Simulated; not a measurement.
Total energies of slabs of the (111) face of silicon (12.956 Å² a face), relaxed in the 1x1 cell at growing thickness on one mesh; they count from the potentials' own zero. For a series of one composition E(N) = N·e + 2γA once the faces are apart.

Method: PBE (plane waves to 420 eV, PAW).

```tsv
slab	atoms N	E (eV)
4 atoms	4	-2541.188
6 atoms	6	-3812.473
8 atoms	8	-5083.949
10 atoms	10	-6355.549
12 atoms	12	?
14 atoms	14	-8898.802
18 atoms	18	-11442.043
```

Fit a straight line y = a·x + b by least squares to the 6 complete rows (x: atoms N; y: E (eV)).

the means are x̄ = 10.0000000 and ȳ = -6355.66733; Σ(x − x̄)² = 136.00 and Σ(x − x̄)(y − ȳ) = -86466.6340, so a = -635.78407 and b = ȳ − a·x̄ = 2.1734. The largest residual is 0.2251. The slope only estimates the bulk energy an atom, and the intercept gives γ = b/2A = 1.34 J/m² (1 eV/Å² = 16.02 J/m²); the thickest slab against a separate bulk run gives 1.55 J/m². The line's γ is too low because the faces of the thinnest slabs still interact, so their energies don't yet follow the straight line.

What does the line predict for the withheld row, 12 atoms, and what did the calculation give?

the line gives -7627.235; the calculation gave -7627.175, a miss of 0.060 eV. That is far above rounding: the thinnest slabs tilt the line.
